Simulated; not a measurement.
Here is the system:

End structure of the (100) surface of CoSi in its 1x1 cell (cut with top plane Co + Si, bottom plane Co + Si):

```
CELL_PARAMETERS angstrom
      4.43040     0.00000     0.00000
      0.00000     4.43040     0.00000
      0.00000     0.00000    27.00000
ATOMIC_POSITIONS crystal
  Co 0.15448 0.13898 0.36535
  Si 0.33649 0.63633 0.36352
  Si 0.65546 0.15127 0.38653
  Co 0.84607 0.64244 0.39478
  Co 0.35932 0.85057 0.44317
  Si 0.15812 0.34195 0.44361
  Si 0.84563 0.84454 0.47355
  Co 0.64443 0.35416 0.47604
  Co 0.14443 0.14584 0.52396
  Si 0.34563 0.65546 0.52645
  Si 0.65812 0.15805 0.55639
  Co 0.85932 0.64943 0.55683
  Co 0.34607 0.85756 0.60522
  Si 0.15546 0.34873 0.61347
  Si 0.83649 0.86367 0.63648
  Co 0.65448 0.36102 0.63465
```

Set-up: 16 atoms, Co8Si8, 7.6 Å thick at the start (thin: gaps and levels are the slab's own); mesh 6x6x1; 0.1 eV smearing; dipole correction on; all atoms relaxed; symmetry of the start imposed; no spin (magnetic order not tried), no spin-orbit, no U.

### Question
Estimate the work function of the top face that PBE returns for this input.

### Answer
4.58 eV
